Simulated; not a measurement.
A self-consistent single point of CrNi3Sb4 (P-3m1, 8 atoms in the cell) with the unnamed code.

Computed with PBEsol, PAW files at level accurate made with PBE (plane waves; the unnamed code).

```xyz
8
Lattice="3.9630 0.0000 0.0000 -1.9815 3.4321 0.0000 0.0000 0.0000 10.4270" Properties=species:S:1:pos:R:3 pbc="T T T"
Cr     0.0000     0.0000     5.2135
Ni     0.0000     0.0000     0.0000
Ni     0.0000     0.0000     7.8471
Ni     0.0000     0.0000     2.5798
Sb     1.9815     1.1440     3.7456
Sb     0.0000     2.2880     6.6814
Sb     1.9815     1.1440     9.1629
Sb     0.0000     2.2880     1.2641
```
Moments meant for the start (each program seeds them in its own way; μB, in the order of the atoms Cr Ni Ni Ni Sb Sb Sb Sb): 3.0 0.0 0.0 0.0 0.0 0.0 0.0 0.0.

Reference input (self-consistent single point, DFT, PBEsol, plane waves, PAW files made with PBE): kpoints.mp_grid.grid = 6 6 2; hamiltonian.xc = pbesol; hamiltonian.pseudopotentials = {kind: paw} (the program's default PAW files); magnetization.spin_polarized = true; scf.occupations.method = methfessel_paxton; scf.occupations.width = 0.1 eV. This run's input differs from it in these lines:

```diff
@@ -21,4 +21,4 @@
   pseudopotentials:
-    paw: { folder: ./paw }
     kind: paw
+    level: accurate
 magnetization:
```

Output, abridged:

```
SCF iter   1: F=—  HF=-46397.138654 eV  |F-HF|=—  |Δ(HF+E_count)|=         —  Δρ=5.05e-2 (↑5.05e-2 ↓3.85e-2)  dr2=1.70e1  dr2_m=1.31e-1  M=2.733 μB ∫|m|=3.025 μB  β_m=0.30  ethr=3.10e-3  ⟨swp⟩=5.5  Hψ=7189  notcnv=0  defer=19
Mixer restart at iter 1: flushing history
all-band conjugate gradients solve this SCF's bands
preconditioner: auto → Kerker (q_TF=auto, 2.682 Å⁻¹)
   [... lines left out ...]
SCF iter  18: F=—  HF=-46397.894730 eV  |F-HF|=—  |Δ(HF+E_count)|=   8.55e-8  S|Δr|=    0.00e0  Δρ=4.08e-6 (↑4.08e-6 ↓2.75e-6)  dr2=1.43e-7  dr2_m=4.30e-9  M=3.024 μB ∫|m|=3.561 μB  β_m=0.56  ethr=1.61e-9  ⟨swp⟩=1.1  Hψ=2002  notcnv=0  defer=213
SCF iter  19: F=-46397.894730 eV  HF=-46397.894730 eV  |F-HF|=4.41e-8  |Δ(HF+E_count)|=  3.64e-11  S|Δr|=    0.00e0  Δρ=2.53e-6 (↑2.53e-6 ↓2.36e-6)  dr2=4.50e-8  dr2_m=1.26e-9  M=3.024 μB ∫|m|=3.561 μB  ethr=7.81e-11  ⟨swp⟩=9.6  Hψ=7377  notcnv=0
SCF 1 converged in 19 iterations: F = -46397.894730 eV  dr2 = 4.50e-8
Stability not checked (fill_not_monotonic)
Magnetization: 3.0243 μB (65.5122 up, 62.4878 down)
Absolute magnetization: 3.5689 μB (∫|ρ↑−ρ↓|, with the PAW one-centre terms)
Spin contamination: 0.3123 ħ² per cell (⟨S²⟩ above its minimum at these occupations)
Per-site moments (μB) at R_I (Å): [(2.7623870963946064, 1.0863769338015001), (-0.01977838791284913, 1.0641831536985), (0.07280997258885968, 1.0592571216967779), (0.07280997258885998, 1.0592571216967774), (-0.05073772708179859, 1.0592571216967774), [...]
Free energy (F): -46397.894730 eV
Internal energy: -46397.896469 eV  (E = F + TS)
   [... lines left out ...]
Fermi energy:    14.780660 eV
   [... lines left out ...]
  atom   8  Sb     0.00000000     0.00000000    -0.01715042
--- Stress (GPa, compression-positive) ---
       -1.266863       0.000000       0.000000
        0.000000      -1.266863      -0.000000
        0.000000      -0.000000      -1.552557
  P = ⅓ Tr σ = -1.3621 GPa (-13.621 kbar)
  The stress holds the Pulay correction. Without it, at fixed plane waves, as pw.x and ABINIT print it: P = -1.3671 GPa
```

The run converged in 19 iterations. Against the reference run the pressure stays at -1.36 GPa, the largest force stays at 0.159 eV/Å and the size of the net moment stays at 0.38 μB/atom. The full log also holds: “WARN basis.ecutwfc = 1080 eV, the default”.

The starting cell comes from a database of computed structures (which also holds hypothetical and non-ambient phases and stackings), without a prior relaxation at this level. Its lattice was rescaled by a random factor within 2.5 % of one. With one magnetic atom in the cell only a parallel order is possible. The unnamed code's pressure includes its estimate of the finite-basis (Pulay) stress.

Cost on one core of a shared machine: roughly 90 s.

Keys are those of the unnamed code.
